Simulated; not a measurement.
Consider ZrO2 (space group P4_2/nmc, No. 137; a = 3.6208 Å, c = 5.2843 Å).

(Cell as relaxed with PBE.)

Levels (PAW, earlier PAW set): PBE (420 eV, scalar-relativistic without spin-orbit coupling); PBEsol (420 eV, scalar-relativistic without spin-orbit coupling).

Each level relaxes its own structure.

| base | PBE | PBEsol |
|---|---|---|
| volume per atom | 11.55 Å³ | 11.09 Å³ |
| lattice parameter a | 362.1 pm | 358.4 pm |
| band gap | 4.04 eV | 4.00 eV |

The change: electrons 3.0×10^21 cm⁻³, on a uniform background at fixed cell.

| quantity | PBE | PBEsol |
|---|---|---|
| gap between the host's bands | 4.12 eV | ? |
| shift of the gap caused by the change | +0.07 eV | ? |
| gap character | indirect, k = (0.231, 0.231, 0) in the run's primitive reciprocal basis → Γ | ? |

Problem. Given the PBE results, estimate those of PBEsol.

Solution. 
- gap between the host's bands, PBEsol: 4.08 eV
- shift of the gap caused by the change, PBEsol: +0.07 eV
- gap character, PBEsol: indirect, M–Γ (56 % along) → Γ

PBE's gap between the host's bands lies 0.04 eV above PBEsol's; both gaps are indirect, from nearly the same point on the line M–Γ to Γ (the small difference in k is within the sampling of mesh and path); the two agree on the shift of the gap caused by the change. Neither level is exact; PBEsol is the comparison here, not a measurement.

Charged cell with a jellium background: band edges are those of the host's band count, energies are not comparable with the neutral cell, and many-body gap narrowing is missing. Stability against distortions was not tested. This is not the structure that ZrO2 has at room temperature and ambient pressure.
